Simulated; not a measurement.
Worked example: self-consistent single point of ZnS (P6_3mc, 28 atoms in the cell) in the unnamed code.

Computed with PBEsol, PAW files made with PBE (plane waves; the unnamed code).

```
CELL_PARAMETERS angstrom
      3.83299     0.00000     0.00000
     -1.91650     3.31947     0.00000
      0.00000     0.00000    43.88782
ATOMIC_POSITIONS crystal
  Zn 0.66667 0.33333 0.07150
  Zn 0.33333 0.66667 0.57150
  Zn 0.00000 0.00000 0.64290
  Zn 0.00000 0.00000 0.14290
  Zn 0.33333 0.66667 0.78570
  Zn 0.66667 0.33333 0.28570
  Zn 0.00000 0.00000 0.35720
  Zn 0.00000 0.00000 0.85720
  Zn 0.66667 0.33333 0.92860
  Zn 0.33333 0.66667 0.42860
  Zn 0.33333 0.66667 0.21430
  Zn 0.66667 0.33333 0.71430
  Zn 0.33333 0.66667 0.00000
  Zn 0.66667 0.33333 0.50000
  S  0.33333 0.66667 0.48200
  S  0.66667 0.33333 0.98200
  S  0.33333 0.66667 0.05360
  S  0.66667 0.33333 0.55360
  S  0.66667 0.33333 0.33930
  S  0.33333 0.66667 0.83930
  S  0.00000 0.00000 0.41070
  S  0.00000 0.00000 0.91070
  S  0.66667 0.33333 0.76780
  S  0.33333 0.66667 0.26780
  S  0.00000 0.00000 0.19640
  S  0.00000 0.00000 0.69640
  S  0.66667 0.33333 0.12500
  S  0.33333 0.66667 0.62500
```

Reference input (self-consistent single point, DFT, revPBE, plane waves, PAW files made with PBE): basis.ecutwfc = 420 eV; kpoints.mp_grid.grid = 5 5 1; hamiltonian.xc = revpbe; hamiltonian.pseudopotentials = {kind: paw} (the program's default PAW files); scf.occupations.method = fixed. This run's input differs from it in these lines:

Unnamed-code input:
```diff
@@ -39,3 +39,3 @@
 hamiltonian:
-  xc: revpbe
+  xc: pbesol
   pseudopotentials: { paw: { folder: ./paw }, kind: paw }
```

Output, abridged:

```
SCF iter   1: F=—  HF=-58345.104351 eV  |F-HF|=—  |Δ(HF+E_count)|=         —  Δρ=3.85e-2  dr2=4.65e0  ethr=3.10e-3  ⟨swp⟩=5.0  Hψ=3238  notcnv=0  defer=109
all-band conjugate gradients solve this SCF's bands
preconditioner: auto → Resta (q_TF=auto, 2.389 Å⁻¹)
SCF iter   2: F=—  HF=-58344.115587 eV  |F-HF|=—  |Δ(HF+E_count)|=   9.89e-1  Δρ=1.54e-2  dr2=1.00e0  ethr=1.85e-3  ⟨swp⟩=2.0  Hψ=1441  notcnv=0  defer=124
   [... lines left out ...]
SCF iter   7: F=—  HF=-58343.898460 eV  |F-HF|=—  |Δ(HF+E_count)|=   3.18e-4  Δρ=8.99e-5  dr2=2.01e-5  ethr=1.35e-7  ⟨swp⟩=2.0  Hψ=1262  notcnv=0  defer=129
SCF iter   8: F=—  HF=-58343.898400 eV  |F-HF|=—  |Δ(HF+E_count)|=   6.01e-5  Δρ=7.66e-5  dr2=1.56e-5  ethr=7.96e-9  ⟨swp⟩=2.0  Hψ=1223  notcnv=0  defer=109
SCF iter   9: F=—  HF=-58343.898394 eV  |F-HF|=—  |Δ(HF+E_count)|=   6.52e-6  Δρ=1.03e-5  dr2=4.28e-7  ethr=6.19e-9  ⟨swp⟩=2.0  Hψ=1220  notcnv=0  defer=109
SCF iter  10: F=-58343.898394 eV  HF=-58343.898394 eV  |F-HF|=3.60e-8  |Δ(HF+E_count)|=   5.53e-7  Δρ=2.50e-6  dr2=3.88e-8  ethr=3.97e-11  ⟨swp⟩=21.0  Hψ=6148  notcnv=0
SCF 1 converged in 10 iterations: F = -58343.898394 eV  dr2 = 3.88e-8
Free energy (F): -58343.898394 eV
Internal energy: -58343.898394 eV  (E = F + TS)
E sigma→0 (E₀):  -58343.898394 eV
Fermi energy:    5.539211 eV
--- Forces (eV/Å), atoms counted from 1 ---
  atom   1  Zn    -0.00000000     0.00000000     0.00275873
  atom   2  Zn     0.00000000    -0.00000000     0.00275873
  atom   3  Zn     0.00000000    -0.00000000    -0.00301545
  atom   4  Zn    -0.00000000     0.00000000    -0.00301545
  atom   5  Zn     0.00000000    -0.00000000     0.01911777
   [... 19 lines left out ...]
  atom  25  S      0.00000000    -0.00000000     0.00274734
  atom  26  S     -0.00000000     0.00000000     0.00274734
  atom  27  S      0.00000000    -0.00000000    -0.00127897
  atom  28  S     -0.00000000     0.00000000    -0.00127897
--- Stress (GPa, compression-positive) ---
       -2.595207       0.000000       0.000000
        0.000000      -2.595207       0.000000
        0.000000       0.000000      -2.790816
  P = ⅓ Tr σ = -2.6604 GPa (-26.604 kbar)
  The stress holds the Pulay correction. Without it, at fixed plane waves, as pw.x and ABINIT print it: P = -2.7291 GPa
```

The run converged in 10 iterations. Against the reference run the pressure goes from 2.69 to -2.66 GPa, the largest force stays at 0.029 eV/Å and the gap on the mesh goes from 2.190 to 1.927 eV.

The starting cell comes from a database of computed structures (which also holds hypothetical and non-ambient phases and stackings), without a prior relaxation at this level. Its lattice was rescaled by a random factor within 2.5 % of one. The unnamed code's pressure includes its estimate of the finite-basis (Pulay) stress.
